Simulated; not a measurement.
## (SrTe)3/(BaS)13 rock salt (001) superlattice on BaS

A (001) superlattice of 3 layers of SrTe and 13 of BaS (both in the rock salt type), in-plane lattice that of BaS; the cell holds Sr3Te3Ba13S13.

The numbers are results of PBE (plane waves to 420 eV, PAW), not measurements. Spin–orbit coupling is left out; with elements this heavy it can move edges by tenths of an eV. Its k-point mesh 5×5×1, Fermi–Dirac width 0.01 eV.

```
Quantity                                                                                 Value
-----------------------------------------------------------------------  ---------------------
period                                                                                 52.04 Å
in-plane lattice vector                                                                4.546 Å
strain of bulk SrTe held on this lattice, in plane and along the normal  -4.34 %, then +1.26 %
PBE gap of the superlattice over the mesh and listed points off it                     1.16 eV
```

```yaml
crystal:
  lattice:
    - [4.54567, 0.00000, 0.00000]
    - [0.00000, 4.54567, 0.00000]
    - [0.00000, 0.00000, 52.03528]
  atoms:
    - { symbol: Sr, position: [0.00000, 0.00000, 0.99881] }
    - { symbol: Te, position: [0.50000, 0.50000, 0.00181] }
    - { symbol: Sr, position: [0.50000, 0.50000, 0.06607] }
    - { symbol: Te, position: [0.00000, 0.00000, 0.06607] }
    - { symbol: Sr, position: [0.00000, 0.00000, 0.13332] }
    - { symbol: Te, position: [0.50000, 0.50000, 0.13032] }
    - { symbol: Ba, position: [0.50000, 0.50000, 0.19630] }
    - { symbol: S, position: [0.00000, 0.00000, 0.19463] }
    - { symbol: Ba, position: [0.00000, 0.00000, 0.25703] }
    - { symbol: S, position: [0.50000, 0.50000, 0.25753] }
    - { symbol: Ba, position: [0.50000, 0.50000, 0.31907] }
    - { symbol: S, position: [0.00000, 0.00000, 0.31893] }
    - { symbol: Ba, position: [0.00000, 0.00000, 0.38077] }
    - { symbol: S, position: [0.50000, 0.50000, 0.38081] }
    - { symbol: Ba, position: [0.50000, 0.50000, 0.44255] }
    - { symbol: S, position: [0.00000, 0.00000, 0.44254] }
    - { symbol: Ba, position: [0.00000, 0.00000, 0.50431] }
    - { symbol: S, position: [0.50000, 0.50000, 0.50431] }
    - { symbol: Ba, position: [0.50000, 0.50000, 0.56607] }
    - { symbol: S, position: [0.00000, 0.00000, 0.56607] }
    - { symbol: Ba, position: [0.00000, 0.00000, 0.62782] }
    - { symbol: S, position: [0.50000, 0.50000, 0.62782] }
    - { symbol: Ba, position: [0.50000, 0.50000, 0.68958] }
    - { symbol: S, position: [0.00000, 0.00000, 0.68959] }
    - { symbol: Ba, position: [0.00000, 0.00000, 0.75136] }
    - { symbol: S, position: [0.50000, 0.50000, 0.75132] }
    - { symbol: Ba, position: [0.50000, 0.50000, 0.81306] }
    - { symbol: S, position: [0.00000, 0.00000, 0.81320] }
    - { symbol: Ba, position: [0.00000, 0.00000, 0.87510] }
    - { symbol: S, position: [0.50000, 0.50000, 0.87461] }
    - { symbol: Ba, position: [0.50000, 0.50000, 0.93584] }
    - { symbol: S, position: [0.00000, 0.00000, 0.93750] }
```
